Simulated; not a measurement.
## Amorphous Si24O46F4

The cell was made by melting and quenching with the CHGNet potential and then relaxed with DFT. O and F atoms were pushed apart under 1.9 Å during the dynamics, to hinder bonds among them. The hot cell started wider than the set density and was brought back towards it in steps. It is the lowest in DFT energy of 2 quenches. It is a model cell: composition and starting density were chosen by hand, and all elements were melted together. No dispersion term was used.

Methods: PBE, scalar-relativistic without spin-orbit coupling; r2SCAN, scalar-relativistic without spin-orbit coupling; HSE06, scalar-relativistic without spin-orbit coupling. Geometry, pressure, stress and energy are those of the PBE run. Its sampling: a 2×2×2 Γ-centred mesh; Fermi-Dirac width 0.02 eV; no spin polarisation. Other functionals are single points at the zone centre (r2SCAN at 500 eV; exact exchange cut at the cell's faces), free to take moments where seeds were set. At PBE the levels at the filled edge of the gap are localised (band-tail or defect states), and the nearest spread-out levels lie 5.4 eV apart at the zone centre.

```json
{
  "number_of_atoms_in_the_cell": "74",
  "Density (held, not predicted)": "2.11 g/cm³",
  "volume_per_atom": "15.79 Å³",
  "Pressure on a 2×2×2 Γ-centred mesh": "-1.1 kbar",
  "Largest force and stress component on that mesh (the relaxation ran on the zone centre alone)": "0.02 eV/Å and 0.1 GPa",
  "Energy relative to alpha cristobalite + SiF4 (I-43m) (lowest mix at this level among the phases computed, not always the ambient ones)": "0.165 eV/atom",
  "Level gap on a 2×2×2 Γ-centred mesh (PBE)": "3.93 eV",
  "Level gap at the zone centre (PBE)": "3.93 eV",
  "Level gap at the zone centre (r2SCAN)": "4.55 eV",
  "Level gap at the zone centre (HSE06)": "5.62 eV"
}
```

Bonds are counted up to Si-Si 2.60 Å, Si-O 1.96 Å, Si-F 2.02 Å, O-O 1.58 Å, O-F 1.48 Å, F-F 1.37 Å. Two cations that share two anions don't count as bonded, nor two that share one unless they lie closer than Si-Si 2.38 Å.

```
Item                                                             Result
---------------------------------  ------------------------------------
Mean coordination of Si by anions  4.00 (1 with 3, 22 with 4, 1 with 5)
Mean coordination of O             2.00 (1 with 1, 44 with 2, 1 with 3)
Mean coordination of F                                  1.00 (4 with 1)
Mean Si-O bond                     1.643 Å (spread 0.037 Å, 92 counted)
Mean Si-F bond                      1.596 Å (spread 0.010 Å, 4 counted)
```

Its density started from a set value of 2.11 g/cm³. Cooling (nominally 1500 K/ps over its main leg) ran many orders faster than in experiment, which tends to leave more defects and strain. Values belong to this one cell and scatter from quench to quench. The volume was held where the preparation left it and the shape relaxed, at a PBE pressure of -0.1 GPa (tension).
